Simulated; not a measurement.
We consider antifluorite Na₂O, described by PBE0 (plane waves, PAW).

Settings: plane-wave cutoff 460 eV, 8×8×8 k mesh, Fermi–Dirac smearing 0.01 eV, scalar-relativistic PAW data made under PBE.

Pressure at four volumes; x = ln(V/13.908 Å³). One pressure is withheld.

| V (Å³/atom) | x | P (GPa) |
|---|---|---|
| 13.212 | -0.0513 | ? |
| 13.560 | -0.0253 | 1.44 |
| 13.908 | 0.0000 | 0.05 |
| 14.603 | 0.0488 | -2.24 |

Problem. Pass a parabola P(x) through the three rows shown, estimate the bulk modulus and its pressure derivative near zero pressure, and predict the withheld pressure.

Solution. Slopes between the rows: (0.05 − (1.44))/(0.0000 − (-0.0253)) = -54.94 and (-2.24 − (0.05))/(0.0488 − (0.0000)) = -46.93 GPa. Their difference over the span 0.0741 is c = 8.01/0.0741 = 108.1 GPa, so P(x) = 1.44 + (-54.94)(x − (-0.0253)) + 108.1 (x − (-0.0253))(x − (0.0000)). At the middle row B = −dP/dx = −[-54.94 + 108.1 × 0.0253] = 52.2 GPa, and B′ = dB/dP = 2c/B = 4.1. At x = -0.0513 the parabola gives 3.01 GPa; the run gives 3.03 GPa. The Birch–Murnaghan fit to the energies at all volumes has B0 = 51.8 GPa and B′ = 4.2.
